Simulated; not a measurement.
# GaN: pressure series

Take GaN in the wurtzite structure (space group P6_3mc, No. 186) as the base.

Space group P6₃mc (No. 186); a = b = 3.1826 Å, c = 5.1854 Å, α = β = 90.00°, γ = 120.00°

```tsv
atom	site	symmetry	x	y	z
Ga	2b	3m.	0.3333	0.6667	0.0002
N	2b	3m.	0.3333	0.6667	0.3768
```

Cell and atoms are relaxed at each pressure.

All numbers come from an electronic-structure code, PBEsol, PAW, cutoff 420 eV, scalar-relativistic without spin-orbit coupling.

```tsv
pressure (GPa)	volume per atom (Å³/atom)
-2	11.496
-1	?
0	11.371
0.9	11.318
2.1	11.249
4.5	11.116
9	10.889
15	10.619
22.5	10.324
```

Fit the third-order Birch–Murnaghan form P(V) = (3B₀/2)[(V₀/V)^(7/3) − (V₀/V)^(5/3)]·[1 + (3/4)(B₀′ − 4)((V₀/V)^(2/3) − 1)] (squares taken in P) to the rows shown and predict the withheld row.

Least squares on the printed values gives V₀ = 11.372 Å³/atom, B₀ = 189 GPa, B₀′ = 4.3; this predicts 11.433 Å³/atom, and the run gives 11.433 Å³/atom, in agreement.

Load acts through the strain it causes; cell and atoms are relaxed under it. No phonon test of stability was made. Tetrahedral semiconductors of this kind turn to denser phases somewhere between about 1 and 50 GPa; those were not computed, so compressed cells here can lie past the real transition.
